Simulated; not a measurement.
An input for (MgS)6/(MgSe)6 zinc blende (001) superlattice on MgS (MgS and MgSe held in this type, which need not be the stable form):

Input:
```yaml
crystal:
  lattice:
    - [4.029216535, 0.0, 0.0]
    - [0.0, 4.029216535, 0.0]
    - [0.0, 0.0, 36.182135419]
  atoms:
    - { symbol: Mg, position: [0.0, 0.0, 0.002913129] }
    - { symbol: S, position: [0.5, 0.0, 0.042459637] }
    - { symbol: Mg, position: [0.5, 0.5, 0.08186926] }
    - { symbol: S, position: [0.0, 0.5, 0.121214217] }
    - { symbol: Mg, position: [0.0, 0.0, 0.160571156] }
    - { symbol: S, position: [0.5, 0.0, 0.199932255] }
    - { symbol: Mg, position: [0.5, 0.5, 0.239294717] }
    - { symbol: S, position: [0.0, 0.5, 0.278657179] }
    - { symbol: Mg, position: [0.0, 0.0, 0.318018278] }
    - { symbol: S, position: [0.5, 0.0, 0.357375217] }
    - { symbol: Mg, position: [0.5, 0.5, 0.396720174] }
    - { symbol: S, position: [0.0, 0.5, 0.436129796] }
    - { symbol: Mg, position: [0.0, 0.0, 0.475676305] }
    - { symbol: Se, position: [0.5, 0.0, 0.51949071] }
    - { symbol: Mg, position: [0.5, 0.5, 0.563386743] }
    - { symbol: Se, position: [0.0, 0.5, 0.607359654] }
    - { symbol: Mg, position: [0.0, 0.0, 0.651333627] }
    - { symbol: Se, position: [0.5, 0.0, 0.695313312] }
    - { symbol: Mg, position: [0.5, 0.5, 0.739294717] }
    - { symbol: Se, position: [0.0, 0.5, 0.783276121] }
    - { symbol: Mg, position: [0.0, 0.0, 0.827255806] }
    - { symbol: Se, position: [0.5, 0.0, 0.871229779] }
    - { symbol: Mg, position: [0.5, 0.5, 0.91520269] }
    - { symbol: Se, position: [0.0, 0.5, 0.959098723] }
basis:
  ecutwfc: 500
  ecutrho_ratio: 4
  xc_grid: 4
kpoints:
  mp_grid: { grid: [6, 6, 1] }
hamiltonian:
  xc: r2scan
  dispersion: none
  pseudopotentials: { kind: paw }
scf:
  n_extra_bands: 19
  occupations: { method: fermi_dirac, width: 0.01 }
  convergence: { dr2_threshold: 0.000000001 }
output:
  eigenstates:
    kpoints:
      - [0, 0, 0]
      - [0, 0, 0.5]
      - [0.5, 0.5, 0]
      - [0.5, 0, 0]
      - [0, 0.5, 0]
    e_range: [-4, 6]
    localisation: true
  eigenvalues: true
```

Computed with r2SCAN (plane waves to 500 eV, PAW). No spin–orbit coupling. Its k-point mesh 6×6×1, Fermi–Dirac width 0.01 eV.

Q: What does the end of the output print (band table and long remarks left out, numbers rounded to eight decimals)?

A: 
```
SCF converged after 9 iterations
Free energy (F): -61457.651058 eV
Harris-Foulkes:  -61457.651058 eV  (|F-HF|=7.64e-10)
Internal energy: -61457.651058 eV  (E = F + TS)
E sigma→0 (E₀):  -61457.651058 eV
Fermi energy:    5.434240 eV
--- Per-component energies (eV) ---
  E_band       = -7136.818360
  E_kinetic    = 2273.588786
  E_local      = -56093.892484  (includes V_loc(G=0)·N_el)
  E_nonlocal   = -2261.712100
  E_hartree    = 24925.434059
  E_xc         = -1478.432497
  E_vxc        = -1690.683754  (∫ρ·V_xc dr)
  E_paw        = -18760.002771  (= ΣΔE_a)
  E_vpaw       = 695.548638  (= ΣTr[D̂ρ^β])
  E_aug_tail   = -0.001241  (compensation charges beyond the density's cutoff)
  E_vtau       = 89.469732  (kinetic-family band-sum trace: ∫τ·v_τ [+ j·A + Jᵃ·Aᵃ] dr)
  E_ewald      = -10051.071090
  E_core_change = -11.561720  (= ΣΔE_core)
  E_smearing   = 0.000000  (= −TS)
  E_closure    = 0.000000  (closes the sum)
  Σ components = -61457.651058   (vs F -61457.651058, Δ=0.00e0)
```

Cost: roughly 4 core-minutes.
